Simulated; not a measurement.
The reference is SnS in the GeS type structure (space group Pnma, No. 62; a = 11.155 Å, b = 4.000 Å, c = 4.261 Å). Axes: x, y, z lie along a, b, c of the conventional cell.

Modification: compressive biaxial strain of 3.91 % in the plane normal to [001], as in epitaxy on a mismatched substrate; the out-of-plane cell vector and the atoms relax.

Computed with PBE-D3(BJ) (PAW, without spin-orbit coupling).

Base, band edges from the VBM (valence, conduction): R -1.78, 2.56; S -1.05, 1.58; T -1.60, 2.73; Y -0.85, 1.16; U -0.06, 1.34; X -0.73, 2.63; Z -0.13, 1.43; Γ -0.69, 0.78 eV.

Task: Give the band edges at the high-symmetry points of the new zone, measured from its valence-band maximum.

Result: 
| point | valence edge (eV) | conduction edge (eV) |
|---|---|---|
| Γ | -0.69 | 1.22 |
| X | -0.92 | 2.50 |
| S | -1.61 | 1.29 |
| Y | -1.16 | 0.88 |
| Z | -0.05 | 1.47 |
| U | -0.06 | 1.45 |
| R | -1.64 | 2.49 |
| T | -1.41 | 2.70 |

The gap is 0.52 eV, indirect, Γ–Z (60 % along) → Y–Γ (43 % along).

No phonon test of stability was made.
